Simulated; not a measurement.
The cell is built on a prototype and need not be the phase stable at ambient conditions.

The decay constant κ of evanescent states in the gap governs leakage through a thin film.

Here is the system:

```yaml
crystal:
  lattice:
    - [3.57617, 0.00000, 0.00000]
    - [0.00000, 5.45630, 0.00000]
    - [0.00000, 0.00000, 3.57617]
  atoms:
    - { symbol: Sn, position: [0.00000, 0.00000, 0.00000] }
    - { symbol: Sn, position: [0.50000, 0.50000, 0.50000] }
    - { symbol: O, position: [0.50000, 0.81977, 0.00000] }
    - { symbol: O, position: [0.50000, 0.31977, 0.00000] }
    - { symbol: O, position: [0.00000, 0.68023, 0.50000] }
    - { symbol: O, position: [0.00000, 0.18023, 0.50000] }
```

Space group of this cell: P4_2/nmc. The cell was relaxed by PBE-D3(BJ); by r2SCAN its mean pressure is -5.0 GPa.

Transport runs along the normal of the first two printed cell vectors.

The gap is the functional's own, uncorrected, and κ follows it; spin-orbit coupling is left out. Mid-gap values are interpolated between the computed energies.

**Question.** Estimate the band gap and the smallest decay constant κ at mid-gap that r2SCAN returns for this system.

**Answer.** Gap 1.43 eV on a 8×6×8 mesh; κ = 0.142 1/Å, at the zone centre.
